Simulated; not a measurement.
Take CsPbBr₃ in the cubic perovskite structure (space group Pm-3m, No. 221; a = 6.003 Å) as the base. Axes: x, y, z lie along the cube axes.

Computed with PBE (PAW; 420 eV plane waves; no spin-orbit coupling).

Base values:

* **Band gap**: 1.78 eV
* **Pressure**: 0.00 GPa

Perturbation: tensor shear ε_xy = +1.33 % (engineering shear γ = 0.0266); the atoms relax in the strained cell.

### Question
What does the calculation give for the band gap, energy relative to the base and pressure after the change?

### Answer
The band gap shrinks by 0.04 eV (1.78 eV → 1.74 eV); the energy goes up by 0.4 meV/atom; the pressure (mean of the normal stresses, compression positive) remains 0.00 GPa.

With Pb present, leaving out spin-orbit coupling can change the band edges. No phonon test of stability was made. Many cubic perovskites are stable only at high temperature; tilts and polar distortions were not tested. This is not the structure that CsPbBr3 has at room temperature and ambient pressure.
